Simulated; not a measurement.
Phonons of SnSe in the rock salt structure at temperature

Method: the stochastic self-consistent harmonic approximation in a 3×3×3 supercell, LDA. The cell was generated from a structure type, relaxed within its symmetry, and need not be the phase found at ambient conditions. The cell is fixed near its relaxed static size, but not at zero static pressure: -0.49 GPa (tension) remains with the ions at rest, and the pressures at temperature include it. Melting and transitions to other phases are not modelled. An odd repeat of the supercell leaves out some zone-boundary points, where instabilities often lie. Frequencies in cm⁻¹ at q = (0.00, 0.00, 0.00) (fractions of the primitive reciprocal vectors), each column in ascending order, rows equal in every column written once; i marks an imaginary mode. The auxiliary (Gaussian) frequencies are positive by construction; the free-energy Hessian decides stability. At Γ the LO-TO splitting is left out.

| harmonic | Gaussian 300 K | Hessian 300 K | Gaussian 600 K | Hessian 600 K |
|---|---|---|---|---|
| 48 | 71 | 64 | 84 | 72 |

```json
{
  "pressure at 300 K in this cell": "0.46 ± 0.03 GPa",
  "pressure at 600 K in this cell": "1.21 ± 0.03 GPa",
  "pressure near 300 K by path-integral sampling of the fitted surface": "0.52 GPa",
  "pressure near 600 K by path-integral sampling of the fitted surface": "1.35 GPa",
  "static_pressure": "-0.49 GPa"
}
```

Over all wave vectors of the supercell the softest harmonic mode is 45 cm⁻¹ at q = (0.00, 0.33, 0.33); the softest of the Hessian is 43 cm⁻¹ at q = (0.00, 0.33, 0.33) at 300 K (error under 1; the run's verdict: stable), 42 cm⁻¹ at q = (0.00, 0.33, 0.33) at 600 K (error under 1; the run's verdict: stable).
